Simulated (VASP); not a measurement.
# TiN: energy against volume

TiN (rock salt, Fm-3m, 9.528 Å³/atom and stress up to 0.02 GPa in the relaxed cell, cube axes along x, y and z) under an equal strain ε along all three axes. r2SCAN in VASP (plane waves, PAW), 600 eV, 18×18×18 Γ-centred mesh, Methfessel-Paxton smearing 0.10 eV; ions are relaxed, or left where forces stay under 0.02 eV/Å, within the symmetry of each cell.

Here V stands for volume and E for E less E0.

| volume (Å³/atom) | E less E0 (meV/atom) | pressure (GPa) |
|---|---|---|
| 8.6961 | ? | ? |
| 8.9678 | 34.19 | 20.22 |
| 9.1058 | 19.06 | 14.66 |
| 9.2451 | 8.46 | 9.45 |
| 9.3859 | 2.16 | 4.58 |
| 9.5281 | 0.00 | 0.02 |
| 9.6718 | 1.75 | -4.22 |
| 9.8168 | 7.25 | -8.21 |
| 9.9634 | 16.32 | -11.91 |
| 10.1113 | 28.78 | -15.38 |

### Question
Fit E against V with the third-order Birch-Murnaghan form, a cubic in V^(-2/3), and predict the withheld value at V = 8.6961.

### Answer
With u = V^(-2/3) - 0.223, the rows have u = 0.008673, 0.006327, 0.004017, 0.001741, -0.000500, -0.002710, -0.004884, -0.007029, -0.009140. Least squares gives E = 0.135 + 476.26·u + 396454·u² + 158677·u³. Residuals (row less fit): -0.001, 0.001, 0.004, -0.007, 0.004, -0.003, 0.003, 0.000, 0.000; standard error 0.004 (degrees of freedom: 5). Its minimum lies at u = -0.000601, so V0 = (0.222399)^(-3/2) = 9.535. There d²E/du² = 792300 and d³E/du³ = 952100, so B0 = (4/9) × 9.535^(-7/3) × 792300 × 0.160218 = 293 GPa (the last factor turns the table's units into GPa), and B0' = 4 + (2/3) × 0.222399 × (952100)/792300 = 4.2. B0' rests on the cubic coefficient alone. At the withheld row, u = 0.013474, so E = 0.135 + 476.26 × 0.013474 + 396454 × 0.013474² + 158677 × 0.013474³ = 78.916 meV/atom. The calculation gives 78.91 meV/atom, 0.006 meV/atom below the prediction (0.0 % of the range of E in the table). The row lies outside the fitted rows, so this is an extrapolation. The scatter of the fitted rows lies at the last printed digit.

In a metal these values are sensitive to mesh and smearing; energies are taken to zero smearing, stresses follow the free energy. The runs aren't spin-polarised. Other structures, which can take over under pressure, weren't tried. The same form fitted to the pressure column gives B0' = 4.2; series where the two differ by over 0.4 aren't shown. For TiN: the electron count is odd and the run is not spin-polarised, which forces a metal. Rows are the converged runs of the series near zero and its far end, less any whose ions stayed unrelaxed beside relaxed ones; series whose fitted rows scatter by over a few per cent of the range, as at a crossing or softening among them, aren't shown in this form.
